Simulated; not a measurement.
The parent structure is HgSe in the zinc blende structure (space group F-43m, No. 216; a = 6.1835 Å). Axes: x, y, z lie along the cube axes.

All numbers come from r2SCAN, PAW, 500 eV (no spin-orbit coupling).

Base values:

Pressure: 0.0 GPa

It is then changed as follows: uniaxial strain ε_zz = +3.72 %, all other strain components held at zero, atoms relaxed at fixed cell.

### Question
What happens to the energy relative to the base and pressure?

### Answer
The energy goes up by 7.4 meV/atom; the pressure (mean of the normal stresses, compression positive) goes from zero to -1.7 GPa.

A case with no gap was solved on a k-mesh chosen for an insulator, which is coarse for it. Stability against distortions was not tested. All final runs are without spin polarisation.
